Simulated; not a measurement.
# Fermi-surface data of CdTe (Fm-3m)

```
CdTe
1.0
    0.00000     2.99836     2.99836
    2.99836     0.00000     2.99836
    2.99836     2.99836     0.00000
Cd Te
1 1
Cartesian
  0.00000   0.00000   0.00000
  2.99836   2.99836   2.99836
```

The numbers are results of r2SCAN, rigid bands (plane waves, PAW, scalar-relativistic), not measurements. Condition of this run: functional r2SCAN on the same cell. How the cell was made: cell and atoms relaxed with PBEsol.

| Property | Result |
|---|---|
| density of states at the Fermi level | 0.978 states/(eV·cell), both spins |
| bare Sommerfeld coefficient | 1.15 mJ/(mol of atoms·K²) |
| Drude plasma energy | 3.3 eV |
| root-mean-square Fermi velocity | 4.8e5 m/s |
| resistivity times τ | 45 ×10⁻²² Ω·m·s |

A metal at this level (no band gap); rigid bands, thermally averaged at 300 K, both spins. Spin-orbit coupling is left out. τ is one relaxation time for all states.

CdTe (Fm-3m) is not the form stable at room temperature and pressure; it is a metastable, high-pressure, high- or low-temperature or hypothetical form.
